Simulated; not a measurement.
Starting structure for the (115) surface of silicon, 2 pairs of surface atoms bonded, C on one of 6 atoms under the surface, no caps (bottom of the slab: built like the top, H on every dangling bond, free).

```xyz
54
Lattice="7.7357 0.0000 0.0000 1.9339 10.0490 0.0000 0.0000 0.0000 30.5000" Properties=species:S:1:pos:R:3 pbc="T T T"
Si     0.7795     0.0000     9.6157
Si     3.0883     0.0000     9.6157
Si     3.8679     2.2331    10.4052
Si     7.7357     2.2331    10.4052
Si     2.7135     6.3272    10.6684
Si     5.0223     6.3272    10.6684
Si     5.8018     8.5603    11.4579
Si     1.9339     8.5603    11.4579
Si     1.9339     2.6053    11.7211
Si     5.8018     2.6053    11.7211
Si     5.8018     4.8384    12.5106
Si     1.9339     4.8384    12.5106
Si     3.8679     8.9325    12.7738
Si     7.7357     8.9325    12.7738
Si     5.8018     1.1166    13.5633
Si     1.9339     1.1166    13.5633
Si     3.8679     5.2106    13.8265
Si     7.7357     5.2106    13.8265
Si     7.7357     7.4437    14.6160
Si     3.8679     7.4437    14.6160
Si     3.8679     1.4887    14.8792
Si     7.7357     1.4887    14.8792
Si     7.7357     3.7219    15.6687
Si     3.8679     3.7219    15.6687
Si     5.8018     7.8159    15.9319
Si     1.9339     7.8159    15.9319
Si     0.0000     0.0000    16.7214
Si     3.8679     0.0000    16.7214
Si     5.8018     4.0940    16.9846
Si     1.9339     4.0940    16.9846
Si     1.9339     6.3272    17.7741
Si     5.8018     6.3272    17.7741
Si     5.8018     0.3722    18.0373
Si     1.9339     0.3722    18.0373
Si     1.9339     2.6053    18.8268
Si     5.8018     2.6053    18.8268
C      7.7357     6.6994    19.0900
Si     3.8679     6.6994    19.0900
Si     3.8679     8.9325    19.8795
Si     7.7357     8.9325    19.8795
Si     7.7357     2.9775    20.1427
Si     3.8679     2.9775    20.1427
Si     3.0883     5.2106    21.2322
Si     8.5153     5.2106    20.6322
Si     1.9339     9.3047    21.1954
Si     5.8018     9.3047    21.1954
Si     3.0883     1.4887    22.2849
Si     0.7795     1.4887    21.6849
H      2.3013     9.8060     8.2151
H      5.4344     9.8060     8.2151
H      3.8679     3.1634     9.2541
H      7.7357     3.1634     9.2541
H      2.3013     6.0841     9.2678
H      5.4344     6.0841     9.2678
```

Calculation: PBE (plane waves to 420 eV, PAW).

Slab: 54 atoms, 14.1 Å thick at the start with caps and adatoms; k 4x3x1, smearing 0.025 eV, dipole-corrected; 8 atoms held, the rest relaxed; no symmetry held; no spin, no spin-orbit, no U. Held atoms (counted from 1): 21, 22, 23, 24, 25, 26, 27, 28.

Q: Which atoms move most when this structure relaxes, how far, and what energy is gained?

A: the energy falls by 4.59 eV; 1 Si–Si bonds formed. In PBE it lies 0.54 eV a 1x1 cell over the lowest computed structure of the same composition (2 pairs of surface atoms bonded, C on one of 6 surface atoms, no caps). Moves over a fifth of the largest (Å, atoms counted from 1):

```csv
atom,Δx,Δy,Δz
Si44,0.09,-0.01,-0.69
Si48,0.12,-0.42,-0.55
Si46,0.03,0.17,-0.65
Si47,0.13,-0.20,-0.53
Si43,-0.03,0.04,-0.45
Si40,0.11,-0.39,-0.19
Si45,0.01,-0.33,0.03
H49,-0.20,-0.14,0.22
Si32,0.30,0.00,0.10
H53,-0.20,-0.09,0.21
H50,0.16,-0.15,0.19
Si39,-0.07,-0.22,-0.10
C37,0.12,-0.02,-0.18
H54,0.13,-0.07,0.16
Si38,0.02,-0.16,-0.12
Si42,-0.18,0.03,0.04
Si5,-0.07,0.04,0.16
Si1,-0.06,0.02,0.16
Si2,0.04,0.00,0.14
Si13,0.01,0.02,0.15
Si6,0.04,0.02,0.13
```

Path of the relaxation:

```
step  E − E_final (eV)  largest force component (eV/Å)
----  ----------------  ------------------------------
1                4.591                           2.389
2                2.095                           1.721
3                0.781                           0.787
4                0.318                           0.472
6                0.013                           0.105
7                0.005                           0.064
8                0.001                           0.030
9                0.000                           0.014
```
